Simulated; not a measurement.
For Cs2O (R-3m, No. 166), PBEsol (PAW) gives:

* **lattice constant a**: 4.110 Å
* **lattice parameter c**: 20.823 Å

What does HSE06 (PAW) give for the same quantities?


- lattice constant a: 4.218 Å (rises by 2.6 %)
- lattice parameter c: 21.882 Å (grows by 5.1 %)

Changes are worked out from the printed values.

Unless a cell is named, each level is at its own relaxed cell (PBEsol 33.85, HSE06 37.45 Å³/atom).

The program's density-functional and Hartree–Fock values are scalar-relativistic unless marked +SOC, with PAW data made under PBE.
